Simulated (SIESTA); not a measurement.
A self-consistent single point of MgVP2O7 (C2, 11 atoms in the cell) with SIESTA.

Method: SIESTA 5.4.2 with LDA PW92+U, numerical atomic orbitals TZDP, PseudoDojo LDA standard norm-conserving potentials (rewritten from UPF to PSML).

```
MgVP2O7
1.0
    3.28984    -4.26053     0.00000
    3.28984     4.26053     0.00000
   -0.94590     0.00000     4.45728
Mg V P O
1 1 2 7
Cartesian
  3.28984   2.28040   0.00000
  3.28984  -3.05002   0.00000
  4.34584  -0.39819   1.81826
  1.28793  -0.39819   2.63902
  5.07624  -0.40381   3.16859
  0.55754  -0.40381   1.28869
  1.11053   0.89914   3.44771
  4.52325   0.89914   1.00957
  0.99176  -1.65777   3.46602
  4.64202  -1.65777   0.99125
  2.81689  -0.50274   2.22864
```
Moments meant for the start (each program seeds them in its own way; μB, in the order of the atoms Mg V P P O O O O O O O): 0.0 2.0 0.0 0.0 0.0 0.0 0.0 0.0 0.0 0.0 0.0.

Reference input (self-consistent single point, DFT, LDA PW92+U, numerical atomic orbitals DZP, PseudoDojo LDA standard norm-conserving potentials (rewritten from UPF to PSML)): XC.functional = LDA; XC.authors = PW92; potentials = PseudoDojo LDA standard; PAO.BasisSize = DZP; PAO.EnergyShift = 0.01 Ry; MeshCutoff = 350 Ry; kgrid.MonkhorstPack = 3 3 4; OccupationFunction = FD; ElectronicTemperature = 0.02 eV; Spin = polarized; DFTU.ProjectorGenerationMethod = 2; DFTU.CutoffNorm = 0.9. This run's input differs from it in these lines:

```diff
@@ -35,3 +35,3 @@
 XC.authors                   PW92
-PAO.BasisSize                DZP
+PAO.BasisSize                TZDP
 PAO.EnergyShift              0.01 Ry
```

Output, abridged:

```
reinit: Reading from file input.fdf

reinit: System Name: MgVP2O7
reinit: System Label: mgvp2o7

NOTE on units for spin output:
{S} is the spin magnetic moment, in units of the Bohr magneton,
assuming a g-factor for the electron spin of exactly 2.
The spin magnetic moment is then numerically equal to the charge inbalance,
in units of electrons, between the spin-up and -down channels.

POLgen: Polarization orbital for state 3p
Split-norm parameter is too small, (degenerate 2nd zeta):   0.150000

Stopping Program from Node:    0
Stopping Program from Node:    0
```

The program stopped before any SCF iteration, while it built the basis of phosphorus: TZDP asks for a second zeta of the polarization orbital, which can't be split off at the split norm of 0.15. With DZP, which has one polarization zeta, the same input runs and converges.

The starting cell comes from a database of computed structures (which also holds hypothetical and non-ambient phases and stackings), without a prior relaxation at this level.
